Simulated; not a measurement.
Consider BeSe in the zinc blende structure (space group F-43m, No. 216).

```cif
data_BeSe
_chemical_formula_sum 'Se1 Be1'
_space_group_name_H-M_alt 'P 1'
_space_group_IT_number 1
_cell_length_a 3.62669
_cell_length_b 3.62669
_cell_length_c 3.62669
_cell_angle_alpha 60.000
_cell_angle_beta 60.000
_cell_angle_gamma 60.000
loop_
_space_group_symop_operation_xyz
  'x, y, z'
loop_
_atom_site_label
_atom_site_type_symbol
_atom_site_fract_x
_atom_site_fract_y
_atom_site_fract_z
_atom_site_occupancy
Se1 Se 0.75000 0.75000 0.75000 1
Be1 Be 0.00000 0.00000 0.00000 1
```

The values are results of Kohn–Sham DFT with the PBEsol functional, run with PAW and 420 eV plane waves, no spin-orbit coupling, not measurements.

Before the change:

* **Electron mass**: 0.84 mₑ along k, 0.26 mₑ across (at X)
* **Lattice parameter a**: 5.129 Å
* **Band gap**: 2.47 eV
* **Gap character**: indirect, Γ → X

Now apply this change: Mg takes the place of Be on all its sites, then cell and atoms are relaxed.

Question: What does the calculation give for the electron mass, lattice parameter a, band gap and gap character after the change?

Answer: The electron mass changes from 0.84 mₑ along k, 0.26 mₑ across (at X) to 0.18 mₑ (at Γ); the lattice parameter a rises by 0.808 Å (5.129 Å → 5.937 Å); the band gap goes up by 0.05 eV to 2.52 eV; the gap character changes from indirect, Γ → X to direct at Γ.

Effective masses come from finite differences of ±0.01 Å⁻¹. Along k means along the line from Γ to the band edge. No phonon test of stability was made. For MgSe in this form, whether it has been made was not checked. This is not the structure that MgSe has at room temperature and ambient pressure.
